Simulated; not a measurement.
Starting structure for Cl on the 1x1 (0001) surface of hcp Ru, one in a 2x1 cell, started at the site 'bridge Ru-Ru (span 2.7 Å)'.

```yaml
crystal:
  lattice:
    - [5.44280, 0.00000, 0.00000]
    - [-1.36070, 2.35680, 0.00000]
    - [0.00000, 0.00000, 25.50000]
  atoms:
    - { symbol: Ru, position: [0.33333, 0.33333, 0.37633] }
    - { symbol: Ru, position: [0.83333, 0.33333, 0.37633] }
    - { symbol: Ru, position: [0.16667, 0.66667, 0.45766] }
    - { symbol: Ru, position: [0.66667, 0.66667, 0.45766] }
    - { symbol: Ru, position: [0.33333, 0.33333, 0.54234] }
    - { symbol: Ru, position: [0.83333, 0.33333, 0.54234] }
    - { symbol: Ru, position: [0.16667, 0.66667, 0.62367] }
    - { symbol: Ru, position: [0.66667, 0.66667, 0.62367] }
    - { symbol: Cl, position: [0.16667, 0.16667, 0.70837] }
```

All values below come from PBE (plane waves to 420 eV, PAW).

Set-up: 9 atoms, 6.3 Å thick at the start under the adsorbate (thin: gaps and levels are the slab's own); mesh 6x12x1; 0.1 eV smearing; dipole correction on; 4 atoms held, the rest relaxed; start symmetry kept, larger cells not searched; no spin, no spin-orbit, no U, no dispersion correction. Held atoms (counted from 1): 1, 2, 3, 4.

Problem. Which atoms move most when this structure relaxes, how far, and what energy is gained?

Solution. the energy falls by 0.35 eV. At the end it is bonded to 3 Ru. In PBE it is, or lies within 0.03 eV of, the lowest of the starts that converged. Moves over a fifth of the largest (Å, atoms counted from 1):

```tsv
atom	Δx	Δy	Δz
Cl9	-0.85	-0.49	-0.19
```

Path of the relaxation:

```csv
step,E − E_final (eV),largest force component (eV/Å)
1,0.352,0.871
2,0.290,0.357
4,0.248,0.259
5,0.175,0.363
6,0.063,0.344
7,0.010,0.178
9,0.000,0.033
10,0.000,0.006
```
